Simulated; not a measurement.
**Quick settings and what they miss: SiC (P6_3mc, 8 atoms in the cell)**

Self-consistent single point.

```xyz
8
Lattice="3.0757 0.0000 0.0000 -1.5378 2.6636 0.0000 0.0000 0.0000 10.0707" Properties=species:S:1:pos:R:3 pbc="T T T"
Si     1.5378     0.8879     9.4447
Si     0.0000     1.7758     4.4093
Si     0.0000     0.0000     6.9275
Si     0.0000     0.0000     1.8922
C      1.5378     0.8879     7.5510
C      0.0000     1.7758     2.5156
C      0.0000     0.0000     5.0400
C      0.0000     0.0000     0.0046
```

Method of the run: LDA (PW92), default PAW files made with PBE (plane waves).

Base settings: basis.ecutwfc = 30.9 Ry; kpoints.mp_grid.grid = 6 6 2; hamiltonian.xc = lda; hamiltonian.pseudopotentials = {kind: paw} (the program's default PAW files); scf.occupations.method = fixed.

Tight run (finer mesh or higher cutoff; not a proven limit): basis.ecutwfc: 30.9 Ry → 43.4 Ry; kpoints.mp_grid.grid: 6 6 2 → 9 9 3; scf.convergence.dr2_threshold: default (1e-07 eV) → 1e-09 eV. It gave top of the valence band (on the code's own zero) 9.35 eV; gap on the k-point mesh 2.29 eV; pressure -3.81 GPa; largest force (vector length) 0.004 eV/Å.

Quick runs, as changes from the base:
- A: the base itself
- B: basis.ecutwfc: 30.9 Ry → 15.4 Ry; kpoints.mp_grid.grid: 6 6 2 → 2 2 2; scf.convergence.dr2_threshold: default (1e-07 eV) → 0.0001 eV
- C: basis.ecutwfc: 30.9 Ry → 18.4 Ry; kpoints.mp_grid.grid: 6 6 2 → 3 3 3
- D: basis.ecutwfc: 30.9 Ry → 15.4 Ry; kpoints.mp_grid.grid: 6 6 2 → 4 4 4; scf.convergence.dr2_threshold: default (1e-07 eV) → 0.001 eV
- E: basis.ecutwfc: 30.9 Ry → 18.4 Ry; kpoints.mp_grid.grid: 6 6 2 → 6 6 6; scf.occupations.method: fixed → fermi_dirac; scf.occupations.width: default → 0.0367 Ry
- F: basis.ecutwfc: 30.9 Ry → 24.6 Ry; kpoints.mp_grid.grid: 6 6 2 → 2 2 2; scf.convergence.dr2_threshold: default (1e-07 eV) → 0.0001 eV
- G: kpoints.mp_grid.grid: 6 6 2 → 2 2 2; hamiltonian.xc: lda → b3lyp [B3LYP]
- H: kpoints.mp_grid.grid: 6 6 2 → 4 4 4; hamiltonian.xc: lda → hse06 [HSE06]

Energies are extrapolated to zero smearing width, which holds to low order in the width alone.

Dashes: energy of G, H, another energy zero; count of G, H, another kind of functional, whose work the count does not hold.

Gaps are read on each run's own mesh, which may miss the band edges.

† marks runs with another functional, U, potentials or spin treatment: their distance from the tight run is not a convergence error alone.

The count of work is k-points × plane waves × bands × iterations; it is no time. 

Pressures in the table are the program's without its Pulay estimate, at a fixed set of plane waves; the tight run's value above holds the estimate.

The starting cell comes from a database of computed structures (which also holds hypothetical and non-ambient phases and stackings), without a prior relaxation at this level. In the base run, with a pressure of about -4 GPa the cell is away from its equilibrium volume at this level.

| run | energy less tight (meV/atom) | pressure less tight (GPa) | largest miss in a force vector (eV/Å) | gap on the mesh less tight (eV) | count of work / tight |
|---|---|---|---|---|---|
| A | 5.0 | -0.36 | 0.007 | -0.114 | 0.31 |
| B | 1321.3 | -24.99 | 0.437 | -0.431 | 0.028 |
| C | 435.0 | -15.62 | 0.135 | 0.484 | 0.059 |
| D | 748.4 | -27.31 | 0.026 | -0.234 | 0.083 |
| E | 306.8 | -15.55 | 0.039 | -0.191 | 0.28 |
| F | 634.5 | -0.28 | 0.421 | -0.335 | 0.054 |
| G† | – | 10.15 | 0.392 | 1.410 | – |
| H† | – | 3.01 | 0.054 | 0.859 | – |

The base run finds a smaller gap than the tight one, whose mesh may miss a band edge.

Among the runs at the tight run's level, the energy misses run from 5.0 to 1321.3 meV/atom.

Keys are those of the program.
